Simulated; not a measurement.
Polymorphs of MgSe, r2SCAN with spin-orbit coupling, rigid bands; geometry: cell and atoms relaxed with r2SCAN.
- Fm-3m, primitive cell of 2: a = 3.8694 Å, b = 3.8694 Å, c = 3.8694 Å, α = 60.00°, β = 60.00°, γ = 60.00°
- P6_3mc, primitive cell of 4: a = b = 4.222 Å, c = 6.815 Å, α = β = 90.00°, γ = 120.00°

| Space group | volume per atom (Å³) | band gap | electron conductivity mass | hole conductivity mass | Seebeck coefficient, n-type 1e19 cm⁻³ |
|---|---|---|---|---|---|
| Fm-3m | 20.5 | 2.34 eV | 0.31 mₑ | 0.97 mₑ | -246 μV/K |
| P6_3mc | 26.3 | (withheld) | 0.22 mₑ | 1.46 mₑ | (withheld) |

Complete the blanks.


- P6_3mc, band gap: 3.25 eV
- P6_3mc, Seebeck coefficient, n-type 1e19 cm⁻³: -125 μV/K

Masses are for dilute carriers at 300 K, harmonic means over directions unless an axis is named. Seebeck coefficients are for the stated density at 300 K, with one relaxation time for all states and whether or not that doping can be reached.

MgSe (P6_3mc) is not the form stable at room temperature and pressure; it is a metastable, high-pressure, high- or low-temperature or hypothetical form.
